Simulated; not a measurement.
An input (PBE (PAW, no SOC), earlier PAW set):

Input:
```yaml
crystal:
  lattice:
    - [4.0672495408, 0, 0]
    - [-2.0336247704, 3.5223414258, 0]
    - [0, 0, 13.3359013503]
  atoms:
    - { symbol: Ge, position: [0, 0, 0.4067572758] }
    - { symbol: Ge, position: [0, 0, 0.5932427242] }
    - { symbol: Ge, position: [0, 0, 0.9067572758] }
    - { symbol: Ge, position: [0, 0, 0.0932427242] }
    - { symbol: Ge, position: [0.3333333333, 0.6666666667, 0.3442022364] }
    - { symbol: Ge, position: [0.6666666667, 0.3333333333, 0.6557977636] }
    - { symbol: Ge, position: [0.6666666667, 0.3333333333, 0.8442022364] }
    - { symbol: Ge, position: [0.3333333333, 0.6666666667, 0.1557977636] }
basis: { ecutwfc: 420, ecutrho_ratio: 4, xc_grid: 2, fft_grid_basis: typed }
kpoints: { mp_grid: { grid: [9, 9, 3] } }
hamiltonian:
  xc: pbe
  dispersion: none
  pseudopotentials: { paw: { folder: ./paw }, kind: paw }
scf: { occupations: { method: fermi_dirac, width: 0.05 }, convergence: { dr2_threshold: 0.0000000008 } }
output: { forces: true, stress: true }
checkpoint: { write: state.ck, write_every: 1000 }
```

Task: Which symmetry and how many k-points will the program report, and about how many plane waves at Γ?

Result: Space group P63/mmc (ITA 194) with 24 operations, k-points 24 of 243, and 3693 plane waves at Γ.

Whether these cells are dynamically stable was not tested. The cell is Ge (space group P6_3/mmc, No. 194; a cell from a computed database, its experimental status unchecked). This is not the structure that Ge has at room temperature and ambient pressure.
